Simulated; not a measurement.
For Si (model structure, I-43m, No. 217, 23 atoms in the primitive cell; a is the edge of the conventional cubic cell, which holds twice as many), LDA (PAW) gives:

| Item | Result |
|---|---|
| lattice constant a | 9.982 Å |
| cohesive energy | 5.20 eV/atom |
| band gap | 1.20 eV |

**Question.** What does r²SCAN (plane waves, PAW) give for the same quantities?

**Answer.** 
- lattice constant a: 10.062 Å (rises by 0.8 %)
- cohesive energy: 4.56 eV/atom (drops by 0.64 eV/atom)
- band gap: 1.51 eV (goes up by 0.31 eV)

Changes are worked out from the printed values.

Unless a cell is named, each level is at its own relaxed cell (LDA 21.62, r²SCAN 22.14 Å³/atom).

Density-functional gaps are differences of (generalised) Kohn–Sham levels.

The program's density-functional and Hartree–Fock values are scalar-relativistic unless marked +SOC, with PAW data made under PBE.

A model structure was made by putting elements into a prototype or built by hand; it is no filed structure, need not be a known phase, and can be a saddle point held by its symmetry.
